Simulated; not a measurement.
InP: response to strain

Consider InP in the wurtzite structure (space group P6_3mc, No. 186; a = 4.149 Å, c = 6.810 Å; a model cell, its experimental status unchecked). Axes: x lies along a and z along c of the hexagonal cell.

Strains are applied to the cell and any free atomic positions relax; under biaxial strain the out-of-plane vector relaxes too.

Method: PBEsol, PAW, 420 eV (no spin-orbit coupling).

Notes on the quantities. pressure: mean of the normal stresses, compression positive.

| variant | shortest interatomic distance | electron mass | pressure | band gap |
|---|---|---|---|---|
| base | 2.543 Å | 0.050 mₑ along c, 0.055 mₑ across (at Γ) | 0.00 GPa | 0.64 eV |
| biaxial strain −4.15 %, plane normal [001], relaxed out of plane | 2.489 Å | 0.055 mₑ out of plane, 0.065 mₑ in plane (at Γ) | 4.34 GPa | 0.53 eV |
| biaxial strain +0.69 %, plane normal [001], relaxed out of plane | 2.553 Å | 0.047 mₑ out of plane, 0.051 mₑ in plane (at Γ) | -0.63 GPa | 0.61 eV |
| biaxial strain +3.58 %, plane normal [001], relaxed out of plane | 2.563 Å | 0.026 mₑ out of plane, 0.036 mₑ in plane (at Γ) | -2.97 GPa | 0.30 eV |
| biaxial strain +3.61 %, plane normal [001], relaxed out of plane | 2.563 Å | 0.026 mₑ out of plane, 0.036 mₑ in plane (at Γ) | -2.99 GPa | 0.30 eV |
| isotropic strain −3.98 % | 2.443 Å | 0.084 mₑ along c, 0.11 mₑ across (at Γ) | 10.72 GPa | 1.30 eV |
| isotropic strain −1.11 % | 2.515 Å | 0.060 mₑ along c, 0.069 mₑ across (at Γ) | 2.41 GPa | 0.82 eV |
| uniaxial strain ε_xx = −2.24 % | 2.520 Å | 0.061 mₑ along x, 0.065 mₑ along y, 0.056 mₑ along z (at Γ) | 1.56 GPa | 0.64 eV |
| uniaxial strain ε_zz = −2.52 % | 2.518 Å | 0.059 mₑ along z, 0.067 mₑ across (at Γ) | 1.83 GPa | 0.81 eV |
| tensor shear ε_xy = +2.16 % | 2.534 Å | – | -0.01 GPa | 0.51 eV |

Masses are band curvatures over ±0.01 Å⁻¹ around the edge. No phonon test of stability was made. This is not the structure that InP has at room temperature and ambient pressure.
